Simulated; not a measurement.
Start from Cu3Au in the Cu3Au type structure (space group Pm-3m, No. 221; relaxed with 0.1 eV smearing).

```xyz
4
Lattice="3.7346 0.0000 0.0000 0.0000 3.7346 0.0000 0.0000 0.0000 3.7346" Properties=species:S:1:pos:R:3 pbc="T T T"
Cu     0.0000     1.8673     1.8673
Cu     1.8673     1.8673     0.0000
Cu     1.8673     0.0000     1.8673
Au     0.0000     0.0000     0.0000
```

Cartesian axes are those of the cell as printed.

Computed with r2SCAN, PAW, 500 eV (without spin-orbit coupling).

It is then changed as follows: uniaxial stress, 5 GPa compression along z; all other stress components relax to zero.

Task: Estimate the effect on the energy relative to the base.

Result: The energy grows by 31 meV/atom.

Task: Estimate the effect on the strain response.

Result: The strain response (xx, yy, zz) amounts to (+5.57, +5.57, −10.73) %.

Stability under load was not tested beyond the relaxation. All final runs are without spin polarisation.
